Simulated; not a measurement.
Given:

```xyz
10
Lattice="5.5417 0.0000 0.0000 0.0000 5.5417 0.0000 0.0000 0.0000 3.9107" Properties=species:S:1:pos:R:3 pbc="T T T"
Si     0.0000     0.0000     0.0000
Pb     2.7709     2.7709     0.0000
Ti     2.7709     0.0000     1.9554
Ti     0.0000     2.7709     1.9554
O      2.7709     0.0000     0.0000
O      0.0000     2.7709     0.0000
O      4.1795     4.1795     1.9554
O      1.3622     1.3622     1.9554
O      4.1795     1.3622     1.9554
O      1.3622     4.1795     1.9554
```

No spin polarisation.

Method: PBE/PAW, no SOC. Settings: 6×6×9 k-points, 0.05 eV Fermi–Dirac smearing.

What is the computed band gap?

1.63 eV.

What gap character (in this cell's own zone, which can be folded) does the calculation give?

Indirect, M to Γ, but only just: the gap is 1.632 eV, and the smallest direct gap, at M, is 1.636 eV. The two are too close for this calculation to settle the order.

These are small ordered cells, not random alloys; other orderings at the same x differ. Spin-orbit coupling, missing from the scalar runs, can matter with Pb. Whether these cells are dynamically stable was not tested. All final runs are without spin polarisation. The cell was made from PbTiO3 by this change: x(Si) = 0.5, 10 atoms, P4/mmm. Many cubic perovskites are stable only at high temperature; tilts and polar distortions were not tested.
